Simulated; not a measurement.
End structure of HCl on the (10-10) surface of alpha quartz (every outer O closed by H; a constructed slab, bottom: O), one in a cell of 28 Å², started at the site 'top H':

Host crystal: alpha quartz, with a band gap (PBE, scalar-relativistic without spin-orbit coupling).

```yaml
crystal:
  lattice:
    - [5.02113, 0.00000, 0.00000]
    - [0.00000, 5.50951, 0.00000]
    - [0.00000, 0.00000, 32.00000]
  atoms:
    - { symbol: O, position: [0.73222, 0.43440, 0.33274] }
    - { symbol: O, position: [0.18872, 0.17452, 0.33877] }
    - { symbol: Si, position: [0.97193, 0.33966, 0.36416] }
    - { symbol: O, position: [0.13205, 0.56374, 0.38614] }
    - { symbol: O, position: [0.79826, 0.18610, 0.39794] }
    - { symbol: O, position: [0.54053, 0.79351, 0.42127] }
    - { symbol: Si, position: [0.25024, 0.67155, 0.42963] }
    - { symbol: Si, position: [0.75806, 0.99574, 0.43616] }
    - { symbol: O, position: [0.04286, 0.87273, 0.44759] }
    - { symbol: O, position: [0.27748, 0.45484, 0.46392] }
    - { symbol: O, position: [0.65485, 0.12984, 0.47834] }
    - { symbol: Si, position: [0.47547, 0.34320, 0.49895] }
    - { symbol: O, position: [0.67105, 0.55395, 0.51677] }
    - { symbol: O, position: [0.29720, 0.23456, 0.53686] }
    - { symbol: O, position: [0.05764, 0.81143, 0.54751] }
    - { symbol: Si, position: [0.77631, 0.68273, 0.55931] }
    - { symbol: Si, position: [0.26588, 0.00329, 0.56807] }
    - { symbol: O, position: [0.55515, 0.87786, 0.57578] }
    - { symbol: O, position: [0.82473, 0.48543, 0.59608] }
    - { symbol: O, position: [0.14028, 0.09758, 0.61201] }
    - { symbol: Si, position: [0.98272, 0.33104, 0.63138] }
    - { symbol: O, position: [0.21362, 0.50009, 0.65413] }
    - { symbol: O, position: [0.74063, 0.25499, 0.66317] }
    - { symbol: H, position: [0.78354, 0.53833, 0.30976] }
    - { symbol: H, position: [0.36832, 0.24292, 0.33756] }
    - { symbol: H, position: [0.38613, 0.41939, 0.65893] }
    - { symbol: H, position: [0.79121, 0.13923, 0.68505] }
    - { symbol: Cl, position: [0.09943, 0.88706, 0.71759] }
    - { symbol: H, position: [0.15134, 0.71741, 0.68851] }
```

Model: 29-atom slab, 12.2 Å thick at the start with caps and adatoms under the adsorbate (thin: gaps and levels are the slab's own), 4x4x1 mesh, Fermi-Dirac 0.01 eV, dipole correction, 13 atoms held, the rest relaxed; no symmetry held; no spin, no spin-orbit, no U. At the end no host atom lies within bonding distance. In D3-corrected PBE it is, or lies within 0.03 eV of, the lowest of the starts that converged.

A negative adsorption energy means that the adsorbate is more stable on the surface than in its reference.

**Question.** What change of the step from the bottom to the top vacuum level, against the clean slab does the program with PBE with D3(BJ) dispersion give?

**Answer.** 1.39 eV

**Question.** What adsorption energy against HCl(g) does PBE with D3(BJ) dispersion give?

**Answer.** -58 kJ/mol

**Question.** Predict the highest filled level below the top vacuum level from PBE with D3(BJ) dispersion.

**Answer.** 8.19 eV

**Question.** Give the gap of the slab on its k-mesh at the level PBE with D3(BJ) dispersion.

**Answer.** 5.26 eV
